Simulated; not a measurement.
Cell and atoms of liquid or glassy (it is in mid-quench) zirconia (Zr₄₀O₈₀): The frame is taken from the quench, at a set temperature of 1485 K (mean kinetic temperature of the ramp that ends there 1484 K), run with the CHGNet potential and a short-range wall. O atoms were pushed apart under 1.9 Å during the dynamics, to hinder bonds among them. The volume is set by the preparation, not predicted. It is a model cell: composition and starting density were chosen by hand, and all elements were melted together. The stretch lasted under a few ps.

```
ZrO2
1.0
   11.44044     0.00000     0.00000
    0.00000    11.44044     0.00000
    0.00000     0.00000    11.44044
Zr O
40 80
Cartesian
  9.83284   2.39770   0.08332
  8.12263  11.14391   9.13121
  2.41312   8.61354   7.94406
  6.54054   0.93275   4.79313
  2.20911  11.26599  10.59189
  1.28893   0.61904   3.07560
  2.14406   3.30749   4.81913
  3.77471   9.89109   4.86897
  9.99682   5.75779  10.74724
  8.58726   6.10334   6.21591
  7.89270   8.40144   0.39479
  4.21470   2.13922   1.71103
 10.61953  10.57472   0.25159
  6.45416   8.05801   3.43586
  7.38530   0.41641   0.87591
  5.07959   7.05037   6.39273
 10.28825   7.26682   2.79499
  4.68092   7.41756   0.39852
  6.67760   6.34674   9.53818
  3.86769   0.82989   7.54681
  5.04730   9.93588   9.25635
  8.80779   2.61234   6.51892
  9.54538  11.14206   3.21541
  0.72725   2.11679   9.16823
 11.21824   8.69114   5.21526
  6.84622   4.42030   0.93275
  0.50035   0.18356   6.82737
  1.10758   5.80935   8.26231
 11.32426   5.06943   5.06591
  1.04745   4.13759   1.75526
  2.54096   7.25389   3.45340
  3.99105  10.30270   1.75472
  3.90056   4.17049   7.13191
  6.23194   2.41447   9.80210
  6.10681   4.12993   4.24811
  1.26520   7.48615   0.03527
  3.44379   4.32962  10.60989
  9.54103   3.14544   3.22477
 10.15000   8.52059   8.58489
  8.13294   9.74830   6.41816
  2.37907   4.51658   9.15588
  1.65386   5.04960   3.52982
  2.70144   6.67095   7.44695
  7.29962   2.85901   5.39182
  9.00473   1.64071   1.73198
  6.87542  10.12830   7.99945
  2.54784  10.68620   6.41621
  5.11924   4.20198   2.07643
  0.92460   9.63447  10.91871
  5.06843   6.68267   2.38369
  9.12687   8.15981   6.84219
  4.31667   9.97979  10.98262
  9.76037   7.30939   0.77787
  6.74922   6.82616   7.43473
  1.65281   9.01949   4.34433
 11.00024  10.61005   5.39682
  3.39637  11.28395   3.56213
  2.65476   6.01658   0.43859
  5.41210   0.48382   8.77319
  7.05884   6.52337   0.42832
  4.45147   5.07651   5.32849
  8.70847   6.64773   9.43454
  8.08297   2.07443   8.64929
  2.71080   7.84770   9.85254
  8.08506   7.48751   2.43722
  8.24247  10.28187   4.20608
  2.36568   0.31683   1.30108
  2.53801   2.35491   3.03914
  4.58751   2.92490   8.77337
  0.78481   7.24519   2.03537
  1.37473   1.10230   5.07711
  4.98954   5.79689  10.88117
  6.38953   8.75754   5.70255
  1.67199   4.32200   6.43964
 10.53942   5.25635   2.84128
 10.48199   1.62816   7.04330
  0.18236   1.06500  11.07353
  5.06533   9.89494   3.46047
 11.19241   2.60597   1.77238
 11.28147  11.20069   2.12421
  7.76014   0.50026   6.26380
  7.02029   6.02409   4.79318
  9.44280   4.31863   5.22672
  9.58569   9.14548  10.32279
  1.97830   1.90293   7.58881
  7.53048   4.25595   2.78721
 10.93663   5.94465   7.04543
  9.01491   4.36140   0.44589
  9.18286   0.51230  10.67953
  8.18429   4.73195   7.56868
 10.81422   3.64255   9.97652
  4.00078   7.73661   4.77972
  0.95981   7.00207   4.91796
  3.14153  10.58989   8.88257
  9.52055  10.30290   7.91544
  2.42591   3.18884   0.80172
  5.73626   8.12360  10.09540
  5.54322   2.21831   3.64531
  2.58189   1.67936   9.91698
  7.46929   2.52144   0.22062
  0.15294   3.37137   4.27357
  6.98474   4.45588  10.27725
  0.47323   5.39293   0.05582
  0.06650   7.22794   9.56997
  3.85744   2.58309   5.86280
  5.24263   0.55439   1.19959
  8.89168  10.19179   1.34363
  7.16638  10.48776  10.70693
  4.99796  11.24736   6.09660
  3.09431   8.56368   1.46361
  0.43271   9.11977   7.24092
  9.77032   1.66411   4.39797
  6.01448   9.00711   1.40192
  9.79524   7.08528   4.81614
  4.74864   5.55075   8.23840
  4.91353   2.87565  11.33077
  0.33090  11.41105   8.81859
  4.35560   8.65493   7.46893
 10.47791   9.26877   3.25776
  7.43850   0.69896   2.79109
```

Level of theory: PBE, scalar-relativistic without spin-orbit coupling (plane waves to 420 eV, PAW). Sampling: the zone centre alone; Fermi-Dirac width 0.1 eV; no spin polarisation.

What static pressure (without the ions' kinetic part) does the frame have on this sampling and cutoff?

0.72 GPa

List the forces that the calculation returns.


```tsv
atom	Fx	Fy	Fz
Zr1	0.16	0.95	-1.67
Zr2	1.20	2.90	-1.81
Zr3	0.40	1.40	1.09
Zr4	-0.54	-2.46	-1.27
Zr5	-0.62	0.61	0.31
Zr6	3.76	1.67	2.73
Zr7	1.15	-3.88	-1.11
Zr8	-1.61	0.90	4.96
Zr9	-0.54	-2.20	1.57
Zr10	-2.88	-0.74	2.18
Zr11	-0.49	-0.72	1.46
Zr12	-0.28	3.36	1.60
Zr13	0.73	1.49	-2.38
Zr14	-1.24	-0.87	-0.80
Zr15	0.27	1.08	1.41
Zr16	1.83	-0.75	1.82
Zr17	-1.62	-0.65	-1.81
Zr18	-0.36	0.48	2.12
Zr19	-1.52	-2.46	-2.61
Zr20	-1.84	0.30	-2.38
Zr21	2.48	-1.76	-1.37
Zr22	1.91	-0.19	4.51
Zr23	-1.34	1.80	1.48
Zr24	-0.66	-0.90	0.38
Zr25	1.27	-0.88	-0.04
Zr26	-1.67	1.05	-0.82
Zr27	0.89	-0.02	-1.75
Zr28	-0.58	0.10	-1.29
Zr29	0.47	4.73	0.07
Zr30	-0.54	2.26	0.20
Zr31	-2.88	-0.67	-0.12
Zr32	2.12	0.94	-0.28
Zr33	-1.43	0.81	2.17
Zr34	1.80	2.08	-1.42
Zr35	-0.98	1.31	-2.38
Zr36	1.55	-1.34	-0.06
Zr37	3.18	0.11	5.23
Zr38	0.58	1.63	-0.72
Zr39	1.17	-1.51	-0.93
Zr40	-4.04	2.44	-3.02
O41	-3.13	-0.54	-3.37
O42	2.48	0.64	0.09
O43	-2.03	0.09	-0.88
O44	-3.43	0.04	-2.21
O45	2.30	-0.29	0.19
O46	0.25	-1.71	0.16
O47	-0.37	-0.03	1.55
O48	-0.21	-1.87	0.56
O49	-1.15	0.29	1.50
O50	-0.02	2.33	0.64
O51	1.11	-1.89	0.66
O52	-2.46	1.47	3.33
O53	0.86	-0.21	-2.26
O54	0.82	0.49	0.39
O55	2.77	1.41	-1.51
O56	-1.78	1.31	-1.03
O57	-3.18	1.43	-1.78
O58	1.87	0.48	-0.12
O59	0.72	1.07	1.74
O60	0.53	1.24	-1.40
O61	0.44	-0.05	0.95
O62	1.21	1.64	0.43
O63	-1.81	-1.56	0.55
O64	-0.80	0.50	-0.19
O65	-0.37	1.91	1.14
O66	-2.20	-2.29	3.23
O67	1.77	-1.15	-1.56
O68	-0.37	0.18	-0.22
O69	0.00	0.61	-1.75
O70	0.80	1.09	0.13
O71	-0.22	1.17	-1.69
O72	-1.15	-2.46	-1.03
O73	0.42	-1.05	-1.97
O74	-0.33	1.55	0.98
O75	-0.01	-1.41	0.78
O76	1.02	0.78	0.66
O77	-0.21	-0.60	0.04
O78	3.59	-1.88	-1.34
O79	-0.22	0.96	0.22
O80	0.02	-0.23	-1.76
O81	1.35	0.58	0.76
O82	-0.85	0.56	0.29
O83	-0.54	-0.39	0.02
O84	-1.09	1.39	1.58
O85	-0.82	-0.78	-0.21
O86	2.45	-1.24	1.49
O87	0.36	-0.51	0.62
O88	1.77	0.42	0.10
O89	0.85	0.54	2.05
O90	1.13	-1.66	-1.71
O91	0.50	-0.78	-0.69
O92	-0.20	0.58	-0.90
O93	-0.12	-2.12	-0.46
O94	-0.48	0.10	-0.95
O95	-0.40	1.13	0.27
O96	1.61	0.84	-2.10
O97	1.52	-0.43	0.02
O98	-1.43	0.24	-0.43
O99	-0.56	-0.89	1.17
O100	-1.26	-3.16	-1.15
O101	0.30	-2.29	-0.46
O102	-0.78	-0.88	-2.03
O103	-1.53	0.62	0.09
O104	0.38	-1.25	-0.01
O105	0.61	-0.72	0.94
O106	0.73	-0.88	-0.42
O107	-0.41	0.39	-0.37
O108	-1.66	-0.91	0.45
O109	0.38	1.69	-1.13
O110	-0.85	-1.10	0.63
O111	0.17	-1.53	1.31
O112	-1.25	-1.28	-0.38
O113	1.15	-0.60	-0.38
O114	1.14	-0.27	-1.23
O115	1.42	0.22	-0.78
O116	-0.47	0.17	-0.17
O117	1.70	1.46	1.09
O118	-0.03	0.63	0.43
O119	0.26	-2.11	0.85
O120	-1.84	-1.65	2.67
```
(forces in eV/Å)
